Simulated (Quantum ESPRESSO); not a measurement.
How a calculation on CoMoP2 (P6_3/mmc, 8 atoms in the cell) responds to its settings

```
CoMoP2
1.0
    3.30044     0.00000     0.00000
   -1.65022     2.85826     0.00000
    0.00000     0.00000    11.33872
Co Mo P
2 2 4
Direct
  0.00000   0.00000   0.75000
  0.00000   0.00000   0.25000
  0.00000   0.00000   0.50000
  0.00000   0.00000   0.00000
  0.66667   0.33333   0.64174
  0.33333   0.66667   0.35826
  0.33333   0.66667   0.14174
  0.66667   0.33333   0.85826
```

Base run A: Quantum ESPRESSO with PBEsol, PSlibrary PAW (PBE) pseudopotentials, self-consistent single point.

Its settings: ecutwfc = 55 Ry; ecutrho = 330 Ry; occupations = smearing; smearing = mp; degauss = 0.019992 Ry; input_dft = pbesol; K_POINTS = automatic 7 7 2 0 0 0; conv_thr = 1e-10 Ry; mixing_beta = 0.3.

The starting cell comes from a database of computed structures (which also holds hypothetical and non-ambient phases and stackings), without a prior relaxation at this level. Spin polarisation is off, so a magnetic state, if there is one, cannot be reached. In the base run, with a pressure of about -9 GPa the cell is away from its equilibrium volume at this level.

All runs keep the same coarse k-mesh, with only 2 points along c. The differences therefore mix the effect of the smearing with k-mesh error, above all for the tetrahedron method (run J), which needs a denser mesh.

ΔF is the free energy per atom less that of run A. 

Run A gave: pressure (GPa) -8.62; largest force (eV/Å) 0.072.

Runs:
- B: smearing: mp → gauss; degauss: 0.019992 Ry → 0.0036749 Ry
- C: smearing: mp → gauss; degauss: 0.019992 Ry → 0.0147 Ry
- D: smearing: mp → fd; degauss: 0.019992 Ry → 0.0073499 Ry
- E: smearing: mp → fd; degauss: 0.019992 Ry → 0.02205 Ry
- F: degauss: 0.019992 Ry → 0.0147 Ry
- G: degauss: 0.019992 Ry → 0.02205 Ry
- H: smearing: mp → cold; degauss: 0.019992 Ry → 0.0036749 Ry
- I: smearing: mp → cold; degauss: 0.019992 Ry → 0.0147 Ry
- J: occupations: smearing → tetrahedra_opt; smearing: mp → default; degauss: 0.019992 Ry → default

### Question
What does run B change against A?

### Answer
The free energy is nearly the same (within 1 meV/atom), the pressure hardly changes (-8.62 to -8.64 GPa) and the largest force goes from 0.072 to 0.062 eV/Å.

### Question
What does run C change against A?

### Answer
The free energy drops by 6.1 meV/atom, the pressure moves little (-8.62 to -8.55 GPa) and the largest force moves little (0.072 to 0.075 eV/Å).

| run | ΔF (meV/atom) | pressure (GPa) | largest force (eV/Å) |
|---|---|---|---|
| A | 0.00 | -8.62 | 0.072 |
| B | 0.73 | -8.64 | 0.062 |
| C | -6.1 | -8.55 | 0.075 |
| D | -10.1 | -8.50 | 0.079 |
| E | -82.6 | -7.05 | 0.116 |
| F | 0.75 | -8.65 | 0.055 |
| G | -0.42 | -8.61 | 0.077 |
| H | 1.26 | -8.64 | 0.072 |
| I | 0.45 | -8.66 | 0.049 |
| J | 13.0 | -8.49 | 0.095 |
